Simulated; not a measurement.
Base system: VSi2 (space group P6_422, No. 181; a = 4.567 Å, c = 6.366 Å). Axes: x lies along a and z along c of the hexagonal cell.

Computed with PBE (plane waves to 420 eV, PAW, no spin-orbit coupling), earlier PAW set.

Before the change:

- Pressure = 0.0 GPa

Modification: the cell is compressed by 1.85 % along y with no lateral relaxation, atoms relaxed at fixed cell.

Problem. Estimate the effect on the energy relative to the base and pressure.

Solution. The energy increases by 5.3 meV/atom; the pressure (mean of the normal stresses, compression positive) goes from zero to 3.3 GPa.

Without a gap, meshes like the base's 12×12×8 leave anisotropic stresses uncertain by several tenths of a GPa, and small strain energies with them. The cells carry an imposed strain or load. No phonon test of stability was made. Seeded moments were not kept for the base. All final runs are without spin polarisation. An odd electron count without spin: VSi2.

The program is a code for electronic structure.
